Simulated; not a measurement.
## How far a parabola holds: energy against volume of cubic perovskite SrMoO3

Cubic perovskite SrMoO3 was calculated with LDA (plane waves, PAW). Run with plane-wave cutoff 520 eV, 14×14×14 k mesh, Fermi–Dirac smearing 0.05 eV, no spin polarisation, scalar-relativistic PAW data made under PBE. The cell has no free parameter but its volume, all volumes share cutoff and mesh, and the runs aren't spin-polarised. Energies are free energies at the run's smearing, counted from the lowest row; static lattice.

```csv
V (Å³/atom),E (meV/atom)
11.301,?
11.541,14.06
11.782,3.39
12.022,0.00
12.263,3.15
12.503,12.15
```

Taking a parabola for E over the 5 complete rows: With u = V - 12.02, the rows have u = -0.47900, -0.23800, 0.00200, 0.24300, 0.48300. Least squares gives E = 0.000 - 1.926·u + 56.659·u². Residuals (row less fit): 0.138, -0.278, 0.004, 0.272, -0.138; standard error 0.308 (degrees of freedom: 2). The fitted curve has its minimum at V = 12.0, where E = -0.02. Its curvature is d²E/dV² = 2 × 56.659 meV/Å⁶, so B = V0·d²E/dV² × 0.1602 = 219 GPa.

Predict the withheld E at V = 11.301 from the fit, and compare with the calculation.

u = -0.71900, so E = 0.000 - 1.926 × (-0.71900) + 56.659 × (-0.71900)² = 30.675 meV/atom. The calculation gives 32.86 meV/atom, 2.185 meV/atom above the prediction (6.6 % of the range of E in the table). The row lies outside the fitted rows, so this is an extrapolation. From the scatter of the fitted rows alone, a prediction at this place has a standard error of 0.727 meV/atom, so the miss is 3.0 times that.

The residuals are curvature that a parabola lacks, not noise. A solid that stiffens under compression and softens on expansion lies above the parabola at the compressed end and under it at the expanded end, as this row does. A third-order Birch-Murnaghan fit to the whole scan has B0 = 217 GPa. Only scans are tabulated whose curvature falls smoothly with volume, and where the parabola meets the shown rows within 5 % of their range and misses the end by 0.1 meV or more.

Note: the run has no spin polarisation, so it can have missed a magnetic state; the cell was held cubic at every volume, so it can be a saddle point above a distorted one.
